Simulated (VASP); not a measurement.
**BAs: shear stress against shear**

BAs (zinc blende, F-43m, 13.631 Å³/atom and stress up to 0.01 GPa in the relaxed cell, cube axes along x, y and z) under an engineering shear γ in the xy plane. PBEsol in VASP (plane waves, PAW), 600 eV, 12×12×12 Γ-centred mesh, Gaussian smearing 0.05 eV; ions are relaxed, or left where forces stay under 0.02 eV/Å, within the symmetry of each cell. Stress is positive for a compressed cell.

Here s stands for strain and y for shear stress.

```
strain (%)  shear stress (GPa)
----------  ------------------
0.00                      0.00
0.50                     -0.74
1.00                     -1.49
1.50                     -2.23
3.00                         ?
```

Using a straight line, estimate the missing y at s = 3.00 from the other rows, showing the fit.

Means: s 0.75000, y -1.115. About the means, the sum of products is -1.8600 and the sum of squares of s is 1.2500; the slope is their ratio. Least squares gives y = 0.001 - 1.4880·s. Residuals (row less fit): -0.001, 0.003, -0.003, 0.001; standard error 0.003 (degrees of freedom: 2). The slope gives the elastic constant C44 = 148.8 ± 0.3 GPa (± standard error of the fit, which holds the terms cut off). At the withheld row, y = 0.001 - 1.4880 × 3.0 = -4.463 GPa. The calculation gives -4.47 GPa, 0.007 GPa below the prediction (0.2 % of the range of y in the table). The row lies outside the fitted rows, so this is an extrapolation. The scatter of the fitted rows lies at the last printed digit.

Rows are the converged runs of the series near zero and its far end, less any whose ions stayed unrelaxed beside relaxed ones; series whose fitted rows scatter by over a few per cent of the range, as at a crossing or softening among them, aren't shown in this form. Most that stay on the fit to the last digits aren't either.
